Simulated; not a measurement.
Structures of equal composition on the (113) surface of silicon: 1 pair of surface atoms bonded, Ge on all surface atoms, H on every dangling bond; 1 pair of surface atoms bonded, Ge on all atoms bonded under the surface atoms, H on every dangling bond. The slabs share one bottom face, and each structure is named by its start. These are constructed structures in small cells; real faces may alloy, dewet or reconstruct in larger ones, and not all known structures of the face are among them. Slabs of about 17 Å, Fermi-Dirac smearing of 0.025 eV. Bottom of the slabs: built like the top, H on every dangling bond, free. Relaxed from the named starts with such symmetry as they have, on meshes of like density; energies extrapolated to zero smearing; spin only where a row says so; no spin-orbit coupling, no U. Brackets mark spin-polarised runs, whose order is one that fits the cell. Where a second, spin-polarised start was run, the lower counts.

All values below come from PBE (plane waves to 420 eV, PAW).

### Question
Put the candidates in order of energy per 1x1 cell, lowest first, for PBE.

### Answer
1 pair of surface atoms bonded, Ge on all atoms bonded under the surface atoms, H on every dangling bond (0.000 eV, gap 1.01 eV on the mesh), 1 pair of surface atoms bonded, Ge on all surface atoms, H on every dangling bond (0.174 eV, gap 1.02 eV on the mesh)
